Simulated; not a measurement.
GaSe on GaSe (facing Se atop Se, which symmetry holds and which is mostly a maximum against sliding), space group P-6m2.

```
CELL_PARAMETERS angstrom
      3.77091     0.00000     0.00000
     -1.88546     3.26571     0.00000
      0.00000     0.00000    30.70000
ATOMIC_POSITIONS crystal
  Se 0.66667 0.33333 0.26475
  Ga 0.33333 0.66667 0.30356
  Ga 0.33333 0.66667 0.38390
  Se 0.66667 0.33333 0.42273
  Se 0.66667 0.33333 0.57727
  Ga 0.33333 0.66667 0.61610
  Ga 0.33333 0.66667 0.69644
  Se 0.66667 0.33333 0.73525
```

The numbers are results of PBE (plane waves to 420 eV, PAW), not measurements. The atoms were relaxed in a fixed cell without a dispersion term, which leaves the layers too far apart and so makes the splittings between their levels too small. Spin–orbit coupling is left out; PBE gaps are too small against experiment. Its k-point mesh 9×9×1, Fermi–Dirac width 0.01 eV. A dipole correction is on.

Problem. List the levels next to the gap at Γ, from the top of the valence band (the table ends after a fixed count of bands, which can cut a degenerate set).

Solution. 
```
band  E − E_v (eV)
----  ------------
v4          -0.431
v3          -0.431
v2          -0.292
v1          -0.073
c1           1.900
c2           2.085
c3           2.970
c4           2.989
```
